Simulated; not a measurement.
Starting structure for Mn on a Co site (surface) in a 3x3 cell of the 1x1 (0001) surface of hcp Co, ferromagnetic.

```yaml
crystal:
  lattice:
    - [7.47875, 0.00000, 0.00000]
    - [-3.73938, 6.47679, 0.00000]
    - [0.00000, 0.00000, 25.50000]
  atoms:
    - { symbol: Co, position: [0.22222, 0.11111, 0.38286] }
    - { symbol: Co, position: [0.22222, 0.44444, 0.38286] }
    - { symbol: Co, position: [0.22222, 0.77778, 0.38286] }
    - { symbol: Co, position: [0.55556, 0.11111, 0.38286] }
    - { symbol: Co, position: [0.55556, 0.44444, 0.38286] }
    - { symbol: Co, position: [0.55556, 0.77778, 0.38286] }
    - { symbol: Co, position: [0.88889, 0.11111, 0.38286] }
    - { symbol: Co, position: [0.88889, 0.44444, 0.38286] }
    - { symbol: Co, position: [0.88889, 0.77778, 0.38286] }
    - { symbol: Co, position: [0.11111, 0.22222, 0.45946] }
    - { symbol: Co, position: [0.11111, 0.55556, 0.45946] }
    - { symbol: Co, position: [0.11111, 0.88889, 0.45946] }
    - { symbol: Co, position: [0.44444, 0.22222, 0.45946] }
    - { symbol: Co, position: [0.44444, 0.55556, 0.45946] }
    - { symbol: Co, position: [0.44444, 0.88889, 0.45946] }
    - { symbol: Co, position: [0.77778, 0.22222, 0.45946] }
    - { symbol: Co, position: [0.77778, 0.55556, 0.45946] }
    - { symbol: Co, position: [0.77778, 0.88889, 0.45946] }
    - { symbol: Co, position: [0.22222, 0.11111, 0.54054] }
    - { symbol: Co, position: [0.22222, 0.44444, 0.54054] }
    - { symbol: Co, position: [0.22222, 0.77778, 0.54054] }
    - { symbol: Co, position: [0.55556, 0.11111, 0.54054] }
    - { symbol: Co, position: [0.55556, 0.44444, 0.54054] }
    - { symbol: Co, position: [0.55556, 0.77778, 0.54054] }
    - { symbol: Co, position: [0.88889, 0.11111, 0.54054] }
    - { symbol: Co, position: [0.88889, 0.44444, 0.54054] }
    - { symbol: Co, position: [0.88889, 0.77778, 0.54054] }
    - { symbol: Mn, position: [0.11111, 0.22222, 0.61714] }
    - { symbol: Co, position: [0.11111, 0.55556, 0.61714] }
    - { symbol: Co, position: [0.11111, 0.88889, 0.61714] }
    - { symbol: Co, position: [0.44444, 0.22222, 0.61714] }
    - { symbol: Co, position: [0.44444, 0.55556, 0.61714] }
    - { symbol: Co, position: [0.44444, 0.88889, 0.61714] }
    - { symbol: Co, position: [0.77778, 0.22222, 0.61714] }
    - { symbol: Co, position: [0.77778, 0.55556, 0.61714] }
    - { symbol: Co, position: [0.77778, 0.88889, 0.61714] }
```

Method: PBE (plane waves to 420 eV, PAW).

Set-up: 36 atoms, 6.0 Å thick at the start (thin: gaps and levels are the slab's own); mesh 5x5x1; 0.1 eV smearing; dipole correction on; 9 atoms held, the rest relaxed; symmetry of the start imposed; spin-polarised, no spin-orbit, no U. Held atoms (counted from 1): 1, 2, 3, 4, 5, 6, 7, 8, 9.

Which atoms move most when this structure relaxes, how far, and what energy is gained?

the energy falls by 0.074 eV. The run ends with a moment of 54.0 μB a cell: Mn, started parallel to the Co moments, ends antiparallel to them, with 3.5 μB on its site. Moves over a fifth of the largest (Å, atoms counted from 1):

```tsv
atom	Δx	Δy	Δz
Mn28	0.00	0.00	0.19
```

Path of the relaxation:

| step | E − E_final (eV) | largest force component (eV/Å) |
|---|---|---|
| 1 | 0.074 | 0.735 |
| 2 | 0.045 | 0.560 |
| 3 | 0.001 | 0.091 |
| 4 | 0.000 | 0.021 |
